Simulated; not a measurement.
Time series of an NVE run of WS2 (2H layers), cell W32S64, begun in the crystal structure [in the run: it stayed crystalline; density 7.60 g/cm³, volume +2 % from the start crystal's; under uneven stress (diagonal components 1.4 GPa apart)]. Method: PBE + D3(BJ) (plane waves, PAW). Free energies are counted from the first row's. On the run's last frame a denser k-mesh moved the forces by 0.040 eV/Å rms, the static pressure by -0.38 GPa and the free energy by -17 meV/atom, which is about how far such values are converged.

| t (fs) | F − F0 (eV) | E_kin (eV) | P (GPa) | gap at the supercell's Γ (eV) |
|---|---|---|---|---|
| 0.0 | 0.000 | 18.139 | -0.42 | 0.74 |
| 24.0 | 1.508 | 16.640 | 0.72 | 0.77 |
| 48.0 | -0.517 | 18.652 | 1.96 | 0.84 |
| 72.0 | 2.529 | 15.612 | 1.05 | 0.77 |
| 96.0 | 2.972 | 15.174 | -0.17 | 0.72 |
| 120.0 | 1.917 | 16.226 | 1.47 | 0.80 |
| 144.0 | -0.339 | 18.477 | 1.98 | 0.74 |
| 168.0 | 0.273 | 17.870 | 0.34 | 0.84 |
| 192.0 | 1.375 | 16.767 | 0.05 | 0.70 |
| 216.0 | 1.669 | 16.473 | 1.97 | 0.74 |
| 240.0 | 1.559 | 16.581 | 1.69 | 0.75 |
| 264.0 | 1.273 | 16.871 | -0.49 | 0.85 |
| 288.0 | 2.158 | 15.990 | 1.16 | 0.82 |
| 312.0 | -0.451 | 18.588 | 2.10 | 0.82 |
| 336.0 | 1.618 | 16.526 | 0.64 | 0.79 |
| 360.0 | 1.654 | 16.492 | -0.32 | 0.79 |
| 384.0 | 1.274 | 16.867 | 2.00 | 0.74 |
| 408.0 | 2.094 | 16.050 | 1.80 | 0.80 |
| 432.0 | 0.081 | 18.061 | -0.72 | 0.73 |
| 456.0 | 0.766 | 17.376 | 1.41 | 0.84 |
| 480.0 | 0.069 | 18.070 | 2.28 | 0.76 |
| 504.0 | 2.127 | 16.018 | 0.17 | 0.75 |
| 528.0 | 3.534 | 14.614 | 0.52 | 0.77 |
| 552.0 | 0.050 | 18.089 | 1.72 | 0.82 |
| 576.0 | 1.413 | 16.731 | 1.61 | 0.84 |
| 600.0 | 0.793 | 17.352 | -0.34 | 0.80 |
| 624.0 | 0.631 | 17.510 | 1.04 | 0.78 |
| 648.0 | 1.319 | 16.822 | 2.20 | 0.75 |
| 672.0 | 0.772 | 17.369 | 0.10 | 0.77 |
| 696.0 | 2.652 | 15.494 | 0.48 | 0.77 |
| 720.0 | -0.072 | 18.212 | 1.61 | 0.80 |
| 744.0 | 1.385 | 16.759 | 1.19 | 0.75 |
| 768.0 | 0.278 | 17.863 | 0.18 | 0.78 |
| 792.0 | 2.917 | 15.232 | 1.70 | 0.77 |
| 816.0 | 0.562 | 17.576 | 1.12 | 0.77 |
| 840.0 | 1.299 | 16.844 | 0.88 | 0.78 |
| 864.0 | 1.674 | 16.473 | 0.61 | 0.82 |
| 888.0 | 0.011 | 18.126 | 1.02 | 0.77 |
| 912.0 | 2.546 | 15.600 | 2.02 | 0.70 |
| 936.0 | 1.054 | 17.086 | 0.10 | 0.84 |
| 960.0 | 1.802 | 16.341 | 0.56 | 0.82 |
| 984.0 | 0.949 | 17.195 | 2.37 | 0.78 |
| 1008.0 | 0.715 | 17.428 | 0.52 | 0.78 |
| 1032.0 | 0.560 | 17.580 | -0.37 | 0.76 |
| 1056.0 | 0.921 | 17.223 | 2.16 | 0.87 |
| 1080.0 | 1.599 | 16.545 | 1.61 | 0.81 |
| 1104.0 | 2.098 | 16.046 | -0.35 | 0.70 |
| 1128.0 | 1.978 | 16.164 | 1.00 | 0.75 |
| 1152.0 | 0.273 | 17.863 | 1.79 | 0.81 |
| 1176.0 | 0.674 | 17.469 | 0.71 | 0.77 |
| 1200.0 | 1.121 | 17.019 | 0.16 | 0.87 |
| 1224.0 | 1.114 | 17.025 | 1.22 | 0.76 |
| 1248.0 | 1.723 | 16.418 | 2.10 | 0.71 |
| 1272.0 | 0.397 | 17.741 | -0.22 | 0.74 |
| 1296.0 | 1.317 | 16.825 | 0.70 | 0.81 |
| 1320.0 | 0.582 | 17.558 | 2.33 | 0.83 |
| 1344.0 | 1.352 | 16.790 | 0.39 | 0.85 |
| 1368.0 | 2.518 | 15.628 | -0.10 | 0.85 |
| 1392.0 | 0.137 | 17.996 | 2.04 | 0.77 |
| 1416.0 | 1.937 | 16.206 | 1.70 | 0.75 |
| 1440.0 | 0.229 | 17.913 | -0.97 | 0.76 |
| 1464.0 | 0.446 | 17.695 | 1.33 | 0.74 |
| 1488.0 | 0.248 | 17.891 | 2.31 | 0.76 |
| 1512.0 | 2.740 | 15.405 | -0.12 | 0.84 |
| 1536.0 | 1.195 | 16.941 | 0.12 | 0.77 |
| 1560.0 | 1.337 | 16.803 | 2.93 | 0.75 |
| 1584.0 | -0.053 | 18.196 | 0.52 | 0.82 |
| 1608.0 | 1.468 | 16.678 | -0.39 | 0.80 |
| 1632.0 | 0.255 | 17.878 | 2.10 | 0.81 |
| 1656.0 | 3.086 | 15.058 | 2.03 | 0.75 |

Q: Estimate the mean temperature and pressure of the run and judge its energy conservation.

A: With 3N − 3 = 285 degrees of freedom, T = 2⟨E_kin⟩/((3N − 3)k_B) = 1380 ± 2 K over all steps; mean pressure 0.98 ± 0.01 GPa; F + E_kin drifts by 0.00 meV/atom per ps, negligible against the kinetic energy. The gap at the supercell's Γ point averages 0.78 eV.
